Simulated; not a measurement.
## Effect of Cd on a S site (antisite), symmetric start on CdS

Consider a 16-atom supercell of CdS in the wurtzite structure (space group P6_3mc, No. 186; a = 4.1966 Å, c = 6.8302 Å) at its relaxed geometry.

The change: one S atom is replaced by Cd, atoms relaxed at fixed cell.

Calculations: plane-wave PAW DFT at the PBE level (unnamed code 420 eV), no spin-orbit coupling, earlier PAW set. Γ-centred 5×5×5 mesh, Fermi–Dirac width 0.01 eV.

```csv
quantity,base,changed,shift
pressure,0.0 GPa,2.4 GPa,+2.4 GPa
largest displacement of a host atom from its site in the perfect cell,–,0.59 Å,–
shift of the substituted atom off its lattice site,–,0.31 Å,–
```

In so small a cell the defect repeats every few ångströms: this is an ordered compound, not a dilute defect. The defect started on the symmetric site and kept its symmetry, so it may sit on a saddle. Seeded moments were not kept for Cd on a S site (antisite). The defect cell is spin-polarised and ends with 0.0 μB.
